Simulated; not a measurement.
Functionals compared on a constructed model of the (111) surface of fcc Al, a pseudomorphic layer of Ge in the host's stacking (bottom of the slab: a bare face, its two planes held), in the program (plane waves, PAW). The structure was relaxed with PBE; the other rows are single points on it. Cutoff 420 eV.

Slab: 7 atoms, 13.6 Å thick at the start with caps and adatoms (thin: gaps and levels are the slab's own); k 15x15x1, smearing 0.1 eV, dipole-corrected; 2 atoms held, the rest relaxed; symmetry of the start imposed; no spin, no spin-orbit, no U. It is one candidate, not shown to be the stable structure of the face. These notes are the PBE run's.

```tsv
functional	work function of the top face (eV)	rough cost of the single point
PBE	4.27	–
RPBE	(withheld)	around 6 core-seconds (rough)
```

Problem. What belongs in the gaps?

Solution. 
- RPBE, work function of the top face (eV): 4.16

The program is a first-principles code.
